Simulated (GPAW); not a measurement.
## Short convergence ladders for Yb (Fm-3m, 1 atom in the cell)

```yaml
crystal:
  lattice:
    - [0.00000, 2.75370, 2.75370]
    - [2.75370, 0.00000, 2.75370]
    - [2.75370, 2.75370, 0.00000]
  atoms:
    - { symbol: Yb, position: [0.00000, 0.00000, 0.00000] }
```

Base method: PBE, GPAW PAW datasets PBE (gpaw-data 1.0.1) (plane waves; GPAW 25.7.0).

Base settings: mode = pw; ecut = 850 eV; xc = PBE; kpts = 5 5 5; mesh shift (steps) = 0 0 0; occupations.name = fermi-dirac; occupations.width = 0.1 eV; nbands = -7; symmetry.symmorphic = false; symmetry.tolerance = 0.0005.

The count of work is k-points × plane waves × bands × iterations; it is no time. Core times come from one kind of shared machine, to one figure; runs under 30 s give none.

**Shifted k-point meshes**

In this ladder: kpts_shift = 0.5 0.5 0.5.

Only quantities that move along the ladder and can be compared are tabulated.

| kpts | free energy less the last step's (meV/atom) | pressure (GPa) | count of work / last | core time / last (rough) |
|---|---|---|---|---|
| 2 2 2 | -20.50 | -1.24 | 0.022 | – |
| 4 4 4 | 6.17 | -2.06 | 0.091 | – |
| 6 6 6 | 0.06 | -2.06 | 0.25 | 0.3 |
| 8 8 8 | -0.07 | -2.04 | 0.55 | 0.6 |
| 10 10 10 | 0.00 | -2.03 | 1.0 | 1 |

Coarsest kpts that holds the pressure within 0.5 GPa of the last step, with all finer ones: 4 4 4, at 0.091 of the last step's count of work; the step before is off by 0.79 GPa.

Coarsest kpts that holds the free energy within 5 meV/atom of the last step, with all finer ones: 6 6 6, at 0.25 of the last step's count of work and about 0.3 of the last step's time; the step before is off by 6.2 meV/atom.

**The k-point mesh at a smearing width of 0.3 eV**

In this ladder: occupations.width = 0.3 eV.

Only quantities that move along the ladder and can be compared are tabulated.

| kpts | free energy less the last step's (meV/atom) | pressure (GPa) | count of work / last | core time / last (rough) |
|---|---|---|---|---|
| 4 4 4 | -30.49 | -2.17 | 0.043 | – |
| 6 6 6 | 3.65 | -2.16 | 0.081 | 0.1 |
| 9 9 9 | 0.17 | -2.23 | 0.19 | 0.2 |
| 14 14 14 | 0.00 | -2.15 | 0.56 | 0.6 |
| 17 17 17 | 0.00 | -2.16 | 1.0 | 1 |

Coarsest kpts that holds the free energy within 1 meV/atom of the last step, with all finer ones: 9 9 9, at 0.19 of the last step's count of work and about 0.2 of the last step's time; the step before is off by 3.6 meV/atom.

The pressure scatters without a trend: 4 4 4 and 6 6 6 lie closer to the last step than 9 9 9, which is off by 0.07 GPa. Differences of this size don't rank the meshes.

**The mesh under tetrahedron occupations**

In this ladder: occupations.name = improved-tetrahedron-method; occupations.width = default.

Only quantities that move along the ladder and can be compared are tabulated.

| kpts | free energy less the last step's (meV/atom) | pressure (GPa) | count of work / last |
|---|---|---|---|
| 4 4 4 | -29.78 | -2.37 | 0.040 |
| 5 5 5 | -23.27 | -2.30 | 0.045 |
| 10 10 10 | 2.20 | -2.29 | 0.20 |
| 19 19 19 | 0.00 | -2.27 | 1.0 |

State of the pressure at the end of the ladder: still drifting one way, by 0.04 GPa over the last two steps, so the last step is no safe reference.

Coarsest kpts that holds the free energy within 5 meV/atom of the last step, with all finer ones: 10 10 10, at 0.20 of the last step's count of work; the step before is off by 23 meV/atom.

On the base run: the starting cell has typed, rounded lattice constants, without a prior relaxation at this level. Its lattice was rescaled by up to half a per cent. Spin polarisation is off.

Left out of this page: 2 runs of the series failed or unconverged.
